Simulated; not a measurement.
**BaAl4 (I4/mmm, No. 139)**

Method: r²SCAN (PAW).

Numerical settings: plane-wave cutoff 560 eV, 18×18×18 k mesh, Fermi–Dirac smearing 0.05 eV, scalar-relativistic PAW data made under PBE.

Cell: relaxed at this level.

| Quantity | Result |
|---|---|
| volume per atom | 23.63 Å³/atom |
| bulk modulus | 54.4 GPa |
| band gap | zero (no gap) |
| equilibrium lattice constant a | 4.567 Å |
| lattice parameter c | 11.329 Å |
| pressure derivative B′ of the bulk modulus | 4.1 |

Note: the bulk modulus comes from volumes at which shape and atoms were relaxed.

Spin–orbit coupling is not included.

Computed values are for the static lattice.

The result took about 28 core-minutes (a rough figure).
